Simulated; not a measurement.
## CsPbBr3: energy against volume

CsPbBr3 (cubic perovskite, Pm-3m, 40.495 Å³/atom at rest, cube axes along x, y and z) under an equal strain ε along all three axes. PBEsol in a plane-wave DFT program (PAW, default set), 420 eV, 6×6×6 Γ-centred mesh, Fermi-Dirac smearing 0.05 eV; ions are relaxed within the symmetry of each cell.

Here V stands for volume and E for E less E0.

```csv
volume (Å³/atom),E less E0 (meV/atom),pressure (GPa)
36.959,?,?
38.348,8.50,1.34
39.055,3.70,0.85
39.771,0.91,0.41
40.495,0.00,0.00
41.229,0.86,-0.37
41.971,3.37,-0.71
42.722,7.41,-1.01
```

Task: Using the third-order Birch-Murnaghan form, a cubic in V^(-2/3), estimate the missing E at V = 36.959 from the other rows, showing the fit.

Result: With u = V^(-2/3) - 0.0848, the rows have u = 0.0031370, 0.0020725, 0.0010267, 0.0000006, -0.0010089, -0.0019993, -0.0029726. Least squares gives E = 0.003 + 4.2·u + 850677·u² + 3656352·u³. Residuals (row less fit): 0.000, 0.002, 0.002, -0.003, -0.001, 0.004, -0.001; standard error 0.004 (degrees of freedom: 3). Its minimum lies at u = -0.0000025, so V0 = (0.0847975)^(-3/2) = 40.50. There d²E/du² = 1701000, so B0 = (4/9) × 40.50^(-7/3) × 1701000 × 0.160218 = 21.5 GPa (the last factor turns the table's units into GPa). At the withheld row, u = 0.0053266, so E = 0.003 + 4.2 × 0.0053266 + 850677 × 0.0053266² + 3656352 × 0.0053266³ = 24.714 meV/atom. The calculation gives 24.74 meV/atom, 0.026 meV/atom above the prediction (0.1 % of the range of E in the table). The row lies outside the fitted rows, so this is an extrapolation. The fitted rows scatter only by rounding.

The primitive cell can neither tilt nor turn polar against its symmetry, as such crystals can under strain. Other structures, which can take over under pressure, weren't tried. CsPbBr3 is here the ideal cubic form; the compound distorts at low or room temperature. Rows are the converged runs of the series near zero and its far end; series whose fitted rows scatter by over a few per cent of the range, as at a crossing or softening among them, aren't shown in this form.
